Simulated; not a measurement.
Take MoSi₂ (space group I4/mmm, No. 139; a = 3.202 Å, c = 7.819 Å) as the base. Axes: x, y, z lie along a, b, c of the conventional cell.

Level of theory: r2SCAN, without spin-orbit coupling.

One change was made to it. Results:

```tsv
quantity	base	after
pressure	0.0 GPa	25.8 GPa
energy relative to the base (free energy F)	0 meV/atom	+89 meV/atom
shortest interatomic distance	4.867 bohr	4.755 bohr
band gap	zero	zero
```

Which of these changes matches the shifts?
A) uniaxial strain ε_xx = +2.38 %
B) isotropic strain −3.12 %
C) biaxial strain +0.60 %, plane normal [001]
D) 1 GPa uniaxial tension along z

B, isotropic strain −3.12 %. For comparison, the energy relative to the base in the other runs: 1 GPa uniaxial tension along z gives +0.1 meV/atom; uniaxial strain ε_xx = +2.38 % gives +9.5 meV/atom; biaxial strain +0.60 %, plane normal [001] gives +1.5 meV/atom.

For a metal this mesh is rough: anisotropic stresses are uncertain by several tenths of a GPa, and small strain energies follow. Relaxations keep the symmetry that start and load share; stability was not tested.
